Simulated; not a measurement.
For cubic perovskite CsPbF3, PBE+SOC (PAW) gives:

| Item | Value |
|---|---|
| lattice constant a | 4.903 Å |
| bulk modulus B0 | 38.9 GPa |

**Question.** What does PBE0 (PAW) give for the same quantities?

**Answer.** 
- lattice constant a: 4.865 Å (falls by 0.8 %)
- bulk modulus: 41.9 GPa (rises by 7.7 %)

Changes are worked out from the printed values.

Unless a cell is named, each level is at its own relaxed cell (PBE+SOC 23.57, PBE0 23.03 Å³/atom).

Levels without +SOC leave out spin–orbit coupling, which shifts energies and cells of such heavy elements.

The program's density-functional and Hartree–Fock values are scalar-relativistic unless marked +SOC, with PAW data made under PBE.
